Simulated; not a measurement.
Base system: Ni3Si in the Cu3Au type structure (space group Pm-3m, No. 221; a = 3.507 Å; not spin-polarised; relaxed with 0.1 eV smearing). Axes: x, y, z lie along the cube axes.

Computed with an electronic-structure code, PBE, PAW, cutoff 420 eV, no spin-orbit coupling.

Strains are applied to the cell and any free atomic positions relax; under biaxial strain the out-of-plane vector relaxes too.

One change was made to it. Results:

```tsv
quantity	base	after
pressure (mean of the normal stresses, compression positive)	0.0 GPa	-1.6 GPa
energy relative to the base (free energy F)	0 meV/atom	+1.2 meV/atom
```

Task: Name the change that was made.
(A) uniaxial strain ε_zz = +1.67 %
(B) uniaxial strain ε_xx = +4.48 %
(C) biaxial strain +0.77 %, plane normal [001], relaxed out of plane

Result: C, biaxial strain +0.77 %, plane normal [001], relaxed out of plane. For comparison, the energy relative to the base in the other runs: uniaxial strain ε_xx = +4.48 % gives +20 meV/atom; uniaxial strain ε_zz = +1.67 % gives +2.9 meV/atom.

Stability against distortions was not tested. Starting moments died away, wholly or in part, for the base; another magnetic solution may exist. The final runs are not spin-polarised.
